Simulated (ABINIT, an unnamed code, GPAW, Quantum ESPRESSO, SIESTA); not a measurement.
**FeAl (P1, 2 atoms in the cell) computed with different codes at matched settings**

Self-consistent single point.

```yaml
crystal:
  lattice:
    - [2.91000, 0.00000, 0.00000]
    - [0.00000, 2.91000, 0.00000]
    - [0.00000, 0.00000, 2.91000]
  atoms:
    - { symbol: Al, position: [0.49229, 0.50068, 0.50528] }
    - { symbol: Fe, position: [0.00771, 0.99932, 0.99472] }
```

Shared settings, as the unnamed code writes them: kpoints.mp_grid.grid = 6 6 6; scf.occupations.method = gaussian; scf.occupations.width = 0.136 eV. Potentials and cutoffs stand in the table.

```json
[
 {"code": "SIESTA", "model": "GGA PBE, numerical atomic orbitals TZP, PseudoDojo PBE standard norm-conserving potentials (rewritten from UPF to PSML)", "pressure (GPa)": "-7.88", "largest force (eV/Å)": "0.377", "cutoff": "grid 300 Ry"},
 {"code": "ABINIT", "model": "PBE, norm-conserving pseudopotentials (PseudoDojo nc-sr-05 PBE standard)", "pressure (GPa)": "-7.14", "largest force (eV/Å)": "0.381", "cutoff": "45 Ha"},
 {"code": "unnamed code", "model": "PBE, default PAW files", "pressure (GPa)": "-6.93", "largest force (eV/Å)": "0.377", "cutoff": "default"},
 {"code": "Quantum ESPRESSO", "model": "PBE, PSlibrary ultrasoft (PBE) pseudopotentials", "pressure (GPa)": "-6.91", "largest force (eV/Å)": "0.382", "cutoff": "55 Ry"},
 {"code": "GPAW", "model": "PBE, GPAW PAW datasets PBE (gpaw-data 1.0.1)", "pressure (GPa)": "-5.75", "largest force (eV/Å)": "0.392", "cutoff": "850 eV"}
]
```

Size of the force on each atom (eV/Å): Sizes of forces hide their directions.

```json
[
 {"code": "SIESTA", "Al1": "0.374", "Fe2": "0.377"},
 {"code": "ABINIT", "Al1": "0.381", "Fe2": "0.381"},
 {"code": "unnamed code", "Al1": "0.377", "Fe2": "0.377"},
 {"code": "Quantum ESPRESSO", "Al1": "0.382", "Fe2": "0.382"},
 {"code": "GPAW", "Al1": "0.391", "Fe2": "0.392"}
]
```

On the unnamed code's run: spin polarisation is off, so the values are for a non-magnetic state. PBE favours a ferromagnetic state for ordered FeAl, which was not tried here.

The spread over the programs that give each value: pressure within 2.13 GPa; largest force within 0.015 eV/Å.

SIESTA uses small atom-centred bases, whose incompleteness enters pressures, forces and empty levels differently from a plane-wave cutoff. The unnamed code's pressure is given at a fixed set of plane waves, as the other plane-wave codes print theirs; with its correction for the finite basis it is -6.86 GPa. In the pressure, GPAW (by 1.17) lies more than 1 GPa from the median of the plane-wave programs.

On the base mesh (10 10 10) the same programs gave: the unnamed code pressure -6.80 GPa; Quantum ESPRESSO pressure -6.79 GPa; ABINIT pressure -7.02 GPa; GPAW pressure -5.61 GPa; SIESTA pressure -7.83 GPa.

The starting cell has typed, rounded lattice constants, without a prior relaxation at this level. Its atoms were displaced at random from the sites of space group no. 221.

Left out of this page: CP2K (on another mesh); Elk (not drawn, or without a comparable value).

Keys are those of the unnamed code.
